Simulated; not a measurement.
The parent structure is KNbO$_{3}$ (space group P4mm, No. 99).

Space group P4mm (No. 99); a = 3.975 Å, b = 3.975 Å, c = 4.108 Å, α = 90.00°, β = 90.00°, γ = 90.00°

```tsv
atom	site	symmetry	x	y	z
Nb	1b	4mm	0.5000	0.5000	0.4524
K	1a	4mm	0.0000	0.0000	0.9353
O	1b	4mm	0.5000	0.5000	0.9016
O	2c	2mm.	0.0000	0.5000	0.4084
```

Calculations: r2SCAN, PAW, 500 eV (no spin-orbit coupling).

Before the change:

The band gap is 2.00 eV. The shortest interatomic distance is 1.845 Å.

Now apply this change: cell and atoms relaxed at a pressure of 4.5 GPa.

Task: How does this affect the band gap?

Result: The band gap increases by 0.033 eV to 2.04 eV.

Task: Predict the new shortest interatomic distance.

Result: The shortest interatomic distance grows by 0.0184 Å to 1.864 Å.

Load acts through the strain it causes; cell and atoms are relaxed under it. Whether these cells are dynamically stable was not tested. This is not the structure that KNbO3 has at room temperature and ambient pressure.
